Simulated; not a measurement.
Start of a relaxation of (SiC)2/(AlN)6 wurtzite (0001) superlattice on SiC (SiC held in this type, which need not be the stable form):

```
CELL_PARAMETERS angstrom
      3.09191     0.00000     0.00000
     -1.54595     2.67767     0.00000
      0.00000     0.00000    20.28205
ATOMIC_POSITIONS crystal
  Si 0.33333 0.66667 0.00000
  C  0.33333 0.66667 0.09407
  Si 0.66667 0.33333 0.12509
  C  0.66667 0.33333 0.21917
  Al 0.33333 0.66667 0.25017
  N  0.33333 0.66667 0.34415
  Al 0.66667 0.33333 0.37514
  N  0.66667 0.33333 0.46912
  Al 0.33333 0.66667 0.50011
  N  0.33333 0.66667 0.59409
  Al 0.66667 0.33333 0.62508
  N  0.66667 0.33333 0.71905
  Al 0.33333 0.66667 0.75005
  N  0.33333 0.66667 0.84402
  Al 0.66667 0.33333 0.87502
  N  0.66667 0.33333 0.96899
```

Method: PBE (plane waves to 420 eV, PAW). No spin–orbit coupling. Its k-point mesh 9×9×1, Fermi–Dirac width 0.01 eV.

Held fixed: cell quantities a, b, angles; free forces relaxed under 0.02 eV/Å.

**Question.** What does it relax into, and how much energy is released?

**Answer.** The energy falls by 0.530 eV, and the end has space group P3m1, which the start had and the run cannot lower.

```
CELL_PARAMETERS angstrom
      3.09191     0.00000     0.00000
     -1.54595     2.67767     0.00000
      0.00000     0.00000    20.26070
ATOMIC_POSITIONS crystal
  Si 0.33333 0.66667 0.00303
  C  0.33333 0.66667 0.09157
  Si 0.66667 0.33333 0.12873
  C  0.66667 0.33333 0.21648
  Al 0.33333 0.66667 0.25171
  N  0.33333 0.66667 0.34827
  Al 0.66667 0.33333 0.37556
  N  0.66667 0.33333 0.47195
  Al 0.33333 0.66667 0.49929
  N  0.33333 0.66667 0.59568
  Al 0.66667 0.33333 0.62302
  N  0.66667 0.33333 0.71941
  Al 0.33333 0.66667 0.74675
  N  0.33333 0.66667 0.84324
  Al 0.66667 0.33333 0.87049
  N  0.66667 0.33333 0.96814
```
